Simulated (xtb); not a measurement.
xtb 6.7.1, GFN1-xTB: Nb(S)(OiPr)(NEt2)2 (CC[N](CC)[Nb](=[S])([O]C(C)C)[N](CC)CC), 43 atoms. The geometry is a generated start, not checked to be a minimum at this level.

- run flags = --grad
- method = GFN1-xTB
- --acc = 1 (default)
- --etemp (K) = 300 (default)
- basis functions = 130
- valence electrons = 98

Charge 0 and multiplicity 1 are set for this test and not shown to be the ground state.

One run each on 1 thread. Values of broydamp tried: 0.02, 0.05, 0.1, 0.2, 0.4 (default), 0.6, 0.8, 1.

Which value of broydamp needs the fewest SCC iterations, and what happens away from it?

Fewest SCC iterations, within one of each other: 0.2 with 15, 0.4 (default) with 14, 0.6 with 14. The count rises to 35 at 0.02. All converge to one solution.

```json
[
 {"broydamp": "0.02", "SCC iterations": "35", "end": "same solution"},
 {"broydamp": "0.05", "SCC iterations": "23", "end": "same solution"},
 {"broydamp": "0.1", "SCC iterations": "19", "end": "same solution"},
 {"broydamp": "0.2", "SCC iterations": "15", "end": "same solution"},
 {"broydamp": "0.4 (default)", "SCC iterations": "14", "end": "same solution"},
 {"broydamp": "0.6", "SCC iterations": "14", "end": "same solution"},
 {"broydamp": "0.8", "SCC iterations": "18", "end": "same solution"},
 {"broydamp": "1", "SCC iterations": "35", "end": "same solution"}
]
```
